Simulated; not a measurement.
The starting structure comes from a database of crystals.

## Evanescent states of PbS (rock salt, the ambient phase, in a very slightly distorted cell of symmetry R3m, 2 atoms a cell, 26.1 Å³ an atom) along the normal of (110)

Method: r2SCAN (plane waves, PAW).

No gap correction and no spin-orbit coupling.

Energies count from the valence-band top; κ is the least over a 8×6 mesh across the current.

```tsv
E (eV)	κ (1/Å)	where
0.03	0.028	off Γ
0.07	0.047	off Γ
0.12	0.060	off Γ
0.17	___	off Γ
0.23	___	off Γ
0.28	___	off Γ
0.33	___	off Γ
0.38	___	off Γ
0.42	___	off Γ
0.47	0.068	off Γ
0.53	0.057	off Γ
0.57	0.039	off Γ
```

**Question.** What belongs in the gaps?

**Answer.** 
- 0.17, κ (1/Å): 0.069
- 0.23, κ (1/Å): 0.077
- 0.28, κ (1/Å): 0.082
- 0.33, κ (1/Å): 0.082
- 0.38, κ (1/Å): 0.080
- 0.42, κ (1/Å): 0.076
